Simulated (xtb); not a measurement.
xtb 6.7.1, GFN2-xTB: Al(H)(Me)2(HNMe2) (CNC.[CH3][AlH][CH3]), 20 atoms. The geometry is a generated start, not checked to be a minimum at this level.

```yaml
method: GFN2-xTB
"--acc": 1 (default)
"--etemp (K)": 300 (default)
detailed input (--input): "none: ANC optimiser, Lindh (1995) Hessian, microcycle=20, maxdispl=1.0, hlow=0.01 (default)"
basis_functions: 44
valence_electrons: 38
```

```xyz
20

Al     1.1000     0.5155     0.1022
H      2.2636    -0.4480    -0.3226
C      1.0847     0.9635     2.0565
H      1.1366     2.0431     2.2339
H      1.9925     0.5538     2.5174
H      0.2538     0.6048     2.6766
C      0.4083     1.7745    -1.2927
H      1.1459     2.5615    -1.4876
H     -0.5114     2.3042    -1.0123
H      0.2127     1.3173    -2.2693
C     -0.2401    -1.9144    -1.0574
N     -0.3496    -0.9993     0.0679
C     -1.6899    -0.4546     0.2097
H     -0.9423    -2.7514    -0.9794
H     -0.4384    -1.3654    -1.9768
H      0.7785    -2.2947    -1.1028
H     -0.1225    -1.5174     0.9165
H     -2.4343    -1.2280     0.4253
H     -1.9609     0.0513    -0.7150
H     -1.6873     0.2836     1.0101
```

The structure is relaxed from this start with --opt LEVEL for the levels crude, sloppy, loose, lax, normal, tight, vtight, extreme, once each. Up to the end of the extreme run atoms move by at most 1.0 Å along an axis.

Question: What is the loosest level that ends within 1 meV of the extreme run, and how many cycles does it take?

Answer: normal: 50 cycles against 72, ending 0.47 meV above.

```json
[
 {"level": "crude", "cycles": "1", "energy above the extreme run (meV)": "25", "gradient norm (eV/Å)": "0.094"},
 {"level": "sloppy", "cycles": "1", "energy above the extreme run (meV)": "25", "gradient norm (eV/Å)": "0.094"},
 {"level": "loose", "cycles": "1", "energy above the extreme run (meV)": "25", "gradient norm (eV/Å)": "0.094"},
 {"level": "lax", "cycles": "1", "energy above the extreme run (meV)": "25", "gradient norm (eV/Å)": "0.094"},
 {"level": "normal", "cycles": "50", "energy above the extreme run (meV)": "0.47", "gradient norm (eV/Å)": "0.027"},
 {"level": "tight", "cycles": "57", "energy above the extreme run (meV)": "0.11", "gradient norm (eV/Å)": "0.014"},
 {"level": "vtight", "cycles": "65", "energy above the extreme run (meV)": "under 0.01", "gradient norm (eV/Å)": "0.0062"},
 {"level": "extreme", "cycles": "72", "energy above the extreme run (meV)": "—", "gradient norm (eV/Å)": "0.0020"}
]
```
